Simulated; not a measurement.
What 5 layers does to KBr

Take KBr in the rock salt structure (space group Fm-3m, No. 225; a = 6.550 Å) as the base. Axes: x, y, z lie along the cube axes.

The change: a free-standing slab of 5 layers (10 atoms, 2 a layer) is cut normal to the z axis, with 15 Å of vacuum and the in-plane cell held at bulk.

The values are results of PBEsol/PAW, scalar-relativistic without spin-orbit coupling, not measurements. Settings: 7×7×1 k-points, 0.05 eV Fermi–Dirac smearing, for the changed cell.

```json
[
 {"quantity": "layer's space group (with vacuum)", "base": "–", "changed": "P4/mmm (No. 123)", "shift": "–"},
 {"quantity": "shortest interatomic distance", "base": "3.275 Å", "changed": "3.234 Å", "shift": "-0.041 Å"},
 {"quantity": "band gap", "base": "4.34 eV", "changed": "4.39 eV", "shift": "+0.05 eV"},
 {"quantity": "gap character", "base": "–", "changed": "direct at Γ", "shift": "–"},
 {"quantity": "valence-band top at Γ (three highest levels, from the VBM)", "base": "0.00, 0.00, 0.00 eV", "changed": "0.00, 0.00, -0.02 eV", "shift": "–"},
 {"quantity": "excess energy per area of both faces (slab less bulk energy over the cell's area: twice a surface energy)", "base": "–", "changed": "0.23 J/m²", "shift": "–"},
 {"quantity": "thickness between the outermost nuclei", "base": "–", "changed": "13.13 Å", "shift": "–"},
 {"quantity": "change of the spacing d12 from its bulk value of 3.275 Å", "base": "–", "changed": "-0.6 %", "shift": "–"},
 {"quantity": "change of the spacing d23 from its bulk value of 3.275 Å", "base": "–", "changed": "+0.1 %", "shift": "–"}
]
```

Slab and bulk use different k-meshes, which limits the precision of the excess energy. No phonon test of stability was made. Labels are those of the standard path for the cell's own space group.
